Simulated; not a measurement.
Gap of wurtzite GaP, (11-20) cell, strained to MgS (GaP held in this type, which need not be the stable form; held in plane at the PBE lattice of wurtzite MgS, not of its stable rock-salt form), on one geometry relaxed at PBE.

Values marked by level come from r2SCAN (plane waves to 500 eV, PAW); HSE06 (plane waves to 420 eV, PAW). Geometries and values that name no level are of the first. Scalar-relativistic, without spin–orbit coupling. Its k-point mesh 5×5×8, Fermi–Dirac width 0.01 eV. HSE06 ran on meshes of its own (3×3×5); its edges and gaps are taken over the mesh and over extra points off it, mostly where PBE has its edges.

```csv
level,gap (eV)
r2SCAN,[?]
HSE06,1.69
```

Question: Fill in the missing entries.

Answer: 
- r2SCAN, gap (eV): 1.26
